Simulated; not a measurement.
Starting geometry of a relaxation of a model of amorphous Si₂₄O₄₈Al, as a relaxation without the moments of this run left it. It is a model cell: composition and starting density were chosen by hand, and all elements were melted together. Formal charges leave 3 electrons over.

```xyz
73
Lattice="10.3112 0.0000 0.0000 0.0000 10.3112 0.0000 0.0000 0.0000 10.3112" Properties=species:S:1:pos:R:3 pbc="T T T"
Si     2.3606     4.4684     1.2317
Si     2.1489     7.9278     4.6387
Si     3.5586     5.5978     6.1404
Si    10.1687     2.5971     1.2747
Si     8.4085     5.7810     4.6832
Si     3.1199     1.3789     7.9372
Si     2.1159     7.3977     1.6368
Si     0.2580     1.9142     8.5968
Si     6.0691     1.4126     4.1405
Si     7.7813     4.6295     1.7891
Si     9.0696     9.9249     8.0332
Si     7.4036     7.0006    10.0461
Si     2.1335     4.0994     8.4196
Si     8.8552     0.3635     2.8891
Si     6.8446     3.0051     8.7642
Si     6.0742     4.0170     5.8758
Si     0.1414     7.7530     9.4648
Si     9.3940     8.6194     5.1870
Si     5.2602     7.6090     7.9595
Si     7.4889     9.8238     0.3794
Si     5.0666     1.0698    10.1311
Si     4.4538     9.8180     5.8979
Si     4.9506     3.1426     2.0001
Si     4.6767     8.5116     0.4883
O      7.4590     0.9940     3.4043
O      4.8977     2.0097     3.1750
O      9.6839     5.3452     5.6119
O      2.5048     4.6891     9.8927
O      6.5205     8.3073     0.5568
O      0.6529     7.8982     5.5134
O      9.8866     1.5561     2.4971
O      9.2843     1.2317     7.8317
O      6.6297     0.8280     0.5696
O      6.4320     3.8165     2.1861
O      3.2046     9.0037     5.2022
O      6.6907     7.0072     8.5635
O      5.3222     8.8675     6.9264
O      0.5936     3.5172     8.3429
O      5.5134     0.0253     4.7907
O      8.4482     5.3467     3.0986
O      1.3095     3.2749     1.5488
O      0.4225     6.6477     8.3174
O      2.1622     5.1577     7.0508
O      8.6135     9.7283     1.5481
O      3.7548     4.2651     2.0631
O      1.2423     7.9343     0.3629
O      9.5645     9.7664     4.0570
O     10.2825     1.7407    10.1947
O      7.2150     5.6981     0.6571
O      4.3976     8.0465     9.2697
O      0.0446     9.2224     8.7489
O      3.7668     0.8101     6.5668
O      2.7866     6.4367     4.9612
O      6.3566     3.9313     7.4623
O      8.9690     7.3881    10.1128
O      3.7548     7.5533     1.4221
O      1.7296     5.8383     1.8374
O      6.9861     5.2230     5.2581
O      7.8453     9.6779     9.0972
O      3.6955     0.6589     9.2374
O      1.5080     1.0993     7.9529
O      4.4808     4.4076     5.5544
O      3.2540     3.0227     7.9692
O      8.4009     7.4396     4.6874
O      4.6277     2.4597     0.5811
O      5.8310     1.7007     8.7035
O      4.4533     6.4327     7.1906
O      8.8081     9.2261     6.5831
O      6.4292     2.5673     5.2318
O      1.7754     8.1407     3.0705
O      4.5542    10.0358     0.8765
O      8.9660     3.6972     1.1644
Al     0.5147     6.1541     6.6526
```

Computed with PBE, scalar-relativistic without spin-orbit coupling (plane waves to 420 eV, PAW). Sampling: the zone centre alone; Fermi-Dirac width 0.01 eV; collinear spin, started from moments on atoms (at the end a net moment of 1.0 μB). One k-point is coarse where levels lie close to the Fermi energy, as here: forces can move by some tenths of an eV/Å on a denser mesh. The cell is held.

Bonds are counted up to Si-Si 2.60 Å, Si-O 2.00 Å, Si-Al 2.55 Å, O-O 1.58 Å, O-Al 2.24 Å, Al-Al 2.66 Å. Two cations that share two anions don't count as bonded, nor two that share one unless they lie closer than Si-Si 2.38 Å, Si-Al 2.48 Å, Al-Al 2.59 Å.

What does the relaxation do?

The energy falls by 0 meV/atom in 3 steps, and the largest force component goes from 0.07 to 0.020 eV/Å. The calculation finished and met its thresholds. Stress components of up to 1.8 GPa stay. Mean coordination at one set of cut-offs (metal atoms count anions alone where O, N, F or Cl are present): Si 3.96 to 3.96, O 2.06 to 2.06, Al 4.00 to 4.00.

The atoms hardly move: the largest shifts are of about 0.02 Å, too small to rank at this sampling.
